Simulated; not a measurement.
Start from a 16-atom supercell of BeO in the wurtzite structure (space group P6_3mc, No. 186) at its relaxed geometry.

```xyz
16
Lattice="5.3810 0.0000 0.0000 -2.6905 4.6601 0.0000 2.6905 4.6601 4.3699" Properties=species:S:1:pos:R:3 pbc="T T T"
Be     1.3452     0.7767     0.0063
Be     0.0000     3.1067     0.0063
Be     4.0357     0.7767     0.0063
Be     2.6905     3.1067     0.0063
Be     2.6905     6.2134     2.1913
Be     4.0357     3.8834     2.1913
Be     0.0000     6.2134     2.1913
Be     1.3452     3.8834     2.1913
O      4.0357     5.4367     2.7257
O      5.3810     3.1067     2.7257
O      1.3452     5.4367     2.7257
O      2.6905     3.1067     2.7257
O      0.0000     1.5534     0.5408
O     -1.3452     3.8834     0.5408
O      2.6905     1.5534     0.5408
O      1.3452     3.8834     0.5408
```

Method: r2SCAN (PAW; 500 eV plane waves; no spin-orbit coupling).

Base values:

| Item | Value |
|---|---|
| Mean distance from the defect site to its nearest host atoms | 1.64 Å |
| Pressure | 0.0 GPa |

Now apply this change: a neutral C on a O site, atoms relaxed at fixed cell, starting from a slightly rattled geometry.

Tabulated Pauling electronegativity and covalent radius: O 3.44, 0.66 Å; C 2.55, 0.76 Å.

Q: Estimate the effect on the mean distance from the defect site to its nearest host atoms.

A: The mean distance from the defect site to its nearest host atoms increases by 0.111 Å (1.64 Å → 1.76 Å).

Q: How does this affect the largest displacement of a host atom from its site in the perfect cell?

A: The largest displacement of a host atom from its site in the perfect cell comes out as 0.19 Å.

Q: What happens to the pressure?

A: The pressure goes from zero to 10.5 GPa.

Other magnetic orders, which the real material may have, were not ruled out. In so small a cell the defect repeats every few ångströms: this is an ordered compound, not a dilute defect. The defect cell is spin-polarised and ends with 2.0 μB.
